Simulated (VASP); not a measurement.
## WSe2: energy against strain

WSe2 (2H layered, P6_3/mmc, 23.534 Å³/atom and stress up to 0.09 GPa in the relaxed cell, c along z) under a strain ε along c (axis z), the other axes held. PBE in VASP (plane waves, PAW), 480 eV, 12×12×4 Γ-centred mesh, Gaussian smearing 0.05 eV; ions are relaxed, or left where forces stay under 0.02 eV/Å, within the symmetry of each cell. Against the start cell, which lies near the measured one, the relaxed cell differs by 16.9 % in volume and 13.9 % in c; the values below rest on it. PBE without dispersion barely binds the layers, and the relaxation stopped short of the minimum along c, so the energy still falls as the cell is stretched from zero strain.

Here s stands for strain and y for E less E0.

| strain (%) | E less E0 (meV/atom) |
|---|---|
| -1.50 | 0.29 |
| -1.00 | 0.17 |
| -0.50 | 0.08 |
| 0.00 | 0.00 |
| 0.50 | -0.06 |
| 1.00 | -0.11 |
| 1.50 | -0.15 |
| 3.00 | ? |

Using a parabola, estimate the missing y at s = 3.00 from the other rows, showing the fit.

Least squares gives y = 0.001 - 0.1443·s + 0.0305·s². Residuals (row less fit): 0.004, -0.006, -0.001, -0.001, 0.004, 0.003, -0.003; standard error 0.004 (degrees of freedom: 4). Twice the quadratic coefficient over the volume, 2 × 0.0305 meV × 10⁴ × 0.1602 / 23.534 Å³, is the curvature along c at this over-stretched cell, 4.2 ± 0.3 GPa (± standard error of the fit, which holds the terms cut off). It isn't the elastic constant C33 of WSe2 at its equilibrium spacing. At the withheld row, y = 0.001 - 0.1443 × 3.0 + 0.0305 × 3.0² = -0.157 meV/atom. The calculation gives -0.22 meV/atom, 0.063 meV/atom below the prediction (12.4 % of the range of y with this row included). The row lies outside the fitted rows, so this is an extrapolation. The scatter of the fitted rows lies at the last printed digit.

A polynomial of degree 3 through the 12 other runs of the series gives -0.21 there, so most of the miss is curvature that the fit leaves out. Spin-orbit coupling is left out, which can shift these values for the heavy elements here. For WSe2: without a dispersion term in the relaxation, distances and binding between the weakly bound layers, chains or molecules are unreliable, and so is what depends on them. Rows are the converged runs of the series near zero and its far end, less any whose ions stayed unrelaxed beside relaxed ones; series whose fitted rows scatter by over a few per cent of the range, as at a crossing or softening among them, aren't shown in this form. Most that stay on the fit to the last digits aren't either.
